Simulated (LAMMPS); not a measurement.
Consider a melt made from Si (diamond structure), 1000 atoms, at 2360 K and 0 GPa, brought to that temperature within a few picoseconds in molecular dynamics.

All values are model results, not measurements: classical MD, pair style meam, file AlSiMgCuFe.meam, run in LAMMPS.

```csv
r (Å),g(r)
2.140,0.000
2.180,0.001
2.220,0.013
2.260,0.038
2.300,0.134
2.340,0.352
2.380,0.671
2.420,1.03
2.460,1.51
2.500,1.87
2.540,2.24
2.580,2.38
2.620,2.45
2.660,2.53
2.700,2.45
2.740,2.34
2.780,2.15
2.820,2.00
2.860,1.81
2.900,1.72
2.940,1.49
2.980,1.34
3.020,1.18
3.060,1.10
3.100,0.992
3.140,0.883
3.180,0.854
3.220,0.815
3.260,0.781
3.300,0.758
3.340,0.767
3.380,0.800
3.420,0.802
3.460,0.793
3.500,0.803
3.540,0.827
3.580,0.888
3.620,0.855
3.660,0.874
3.700,0.858
3.740,0.911
3.780,0.892
3.820,0.935
3.860,0.961
3.900,0.956
3.940,0.957
3.980,0.922
4.020,0.971
4.060,0.953
4.100,0.977
4.140,1.00
4.180,0.981
4.220,0.961
4.260,0.976
4.300,0.994
4.340,0.991
4.380,0.977
4.420,0.942
4.460,0.974
4.500,0.958
4.540,0.977
4.580,0.946
4.620,0.944
4.660,0.986
4.700,0.985
4.740,0.984
4.780,0.976
4.820,0.986
4.860,0.964
4.900,0.991
4.940,0.988
4.980,1.03
5.020,1.03
5.060,1.02
5.100,1.02
5.140,1.04
5.180,1.04
5.220,1.02
5.260,1.04
5.300,1.06
5.340,1.03
5.380,1.03
5.420,1.03
5.460,1.03
5.500,1.02
5.540,1.02
5.580,1.02
5.620,1.02
5.660,0.996
5.700,0.995
5.740,0.994
5.780,0.981
5.820,0.996
5.860,0.977
5.900,1.00
5.940,1.00
5.980,0.987
6.020,1.01
6.060,1.01
6.100,1.00
6.140,0.992
6.180,0.992
```

The data show:
- state found: liquid
- first peak of g(r): 2.66 Å, height 2.5
- coordination number: 7.10 (counted to 3.38 Å)
